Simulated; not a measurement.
Surface energy of the (311) surface of fcc Ni, ferromagnetic in its 1x1 cell, outermost plane spacing 1.06 Å in the ideal cut, worked from total energies, which count from the potentials' own zero.

The numbers are results of PBE (plane waves to 420 eV, PAW), not measurements.

Slab: 10 atoms, 9.6 Å thick at the start (thin: gaps and levels are the slab's own); k 16x9x1, smearing 0.1 eV, dipole-corrected; all atoms relaxed; held to the part of the start's symmetry that mesh and held atoms allow; spin-polarised, no spin-orbit, no U.

| quantity | value |
|---|---|
| slab, Ni10 | -58394.2305 eV |
| bulk cell, Ni, on the slab's in-plane mesh | -5839.7214 eV |
| area of one face | 10.270 Å² |

### Question
What surface energy follows, as the mean over the slab's two faces?

### Answer
the slab holds N = 10 bulk cells, so E(slab) − N·E(bulk) = 2.984 eV. Divided by 2A = 20.54 Å² this is 145.3 meV/Å², and with 1 eV/Å² = 16.02 J/m², γ = 2.33 J/m².
